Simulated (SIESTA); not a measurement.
## Several settings converged on Pt (Fm-3m, 1 atom in the cell)

```
CELL_PARAMETERS angstrom
      0.00000     1.95412     1.95412
      1.95412     0.00000     1.95412
      1.95412     1.95412     0.00000
ATOMIC_POSITIONS crystal
  Pt 0.00000 0.00000 0.00000
```

Base method: GGA PBEsol, numerical atomic orbitals DZP, PseudoDojo PBEsol standard norm-conserving potentials (rewritten from UPF to PSML) run with SIESTA.

Base settings: XC.functional = GGA; XC.authors = PBEsol; potentials = PseudoDojo PBEsol standard; PAO.BasisSize = DZP; PAO.EnergyShift = 0.005 Ry; MeshCutoff = 400 Ry; kgrid.MonkhorstPack = 7 7 7; OccupationFunction = MP; OccupationMPOrder = 0; ElectronicTemperature = 0.1 eV.

**The width of Fermi-Dirac smearing**

In this ladder: kgrid.MonkhorstPack = 12 12 12; OccupationFunction = FD; OccupationMPOrder = default.

Narrow widths need finer meshes than wide ones, so the last steps can hold mesh noise.

Only quantities that move along the ladder and can be compared are tabulated; pressure and forces are left out, as mesh noise rules them at narrow widths.

```csv
ElectronicTemperature,free energy less the last step's (meV/atom)
1 eV,-1458.92
0.5 eV,-454.90
0.3 eV,-189.33
0.2 eV,-90.14
0.1 eV,-20.59
0.05 eV,0.00
```

Widest ElectronicTemperature that holds the free energy within 5 meV/atom: not settled: the last two steps still differ by 21 meV/atom, over half the tolerance, so the ladder does not show it.

**The width of Methfessel-Paxton smearing**

In this ladder: kgrid.MonkhorstPack = 12 12 12; OccupationMPOrder = 1.

Narrow widths need finer meshes than wide ones, so the last steps can hold mesh noise.

Only quantities that move along the ladder and can be compared are tabulated; pressure and forces are left out, as mesh noise rules them at narrow widths.

| ElectronicTemperature | free energy less the last step's (meV/atom) |
|---|---|
| 1 eV | -48.96 |
| 0.5 eV | -11.63 |
| 0.3 eV | -5.03 |
| 0.2 eV | -3.10 |
| 0.1 eV | -1.11 |
| 0.05 eV | 0.00 |

Widest ElectronicTemperature that holds the free energy within 2 meV/atom: not settled: the last two steps still differ by 1.1 meV/atom, over half the tolerance, so the ladder does not show it.

On the base run: the starting cell has typed, rounded lattice constants, without a prior relaxation at this level. Its lattice was rescaled by up to half a per cent. Spin polarisation is off. Values carry the incompleteness of an atom-centred basis. In the base run, with a pressure of about 4 GPa the cell is away from its equilibrium volume at this level.

Left out of this page: 4 runs of the series outside the window shown, repeating another row's setting, or not comparable.
